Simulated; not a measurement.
**TaS2: element substitutions**

The parent structure is TaS₂ in the CdI2 type structure (space group P-3m1, No. 164; layered, stacked along the Cartesian z axis).

Space group P-3m1 (No. 164); a = b = 3.275 Å, c = 5.588 Å, α = β = 90.00°, γ = 120.00°

```
atom  site  symmetry       x       y       z
----  ----  --------  ------  ------  ------
Ta      1a      -3m.  0.0000  0.0000  0.0000
S       2d       3m.  0.3333  0.6667  0.2774
```

Each row replaces one element on all its sites; cell and atoms are relaxed.

Calculations: PBEsol-D3(BJ) (PAW, spin-orbit coupling left out).

| change | lattice parameter a | c/a ratio |
|---|---|---|
| base | 3.275 Å | 1.706 |
| S → Rh | 2.753 Å | 2.405 |
| S → O | 2.997 Å | 1.549 |
| S → Se | 3.380 Å | 1.761 |

No phonon test of stability was made. As relaxed here, TaRh2 and TaO2 are hypothetical phases, not in the database extracts checked. For TaSe2 in this form, whether it has been made was not checked. No Hubbard U is applied, and correlation can decide whether such a compound is a metal. All final runs are without spin polarisation. An odd electron count without spin: TaRh2, TaS2, TaO2 and TaSe2. TaRh2 changed shape or symmetry markedly on relaxing and may have left the parent's structure type.
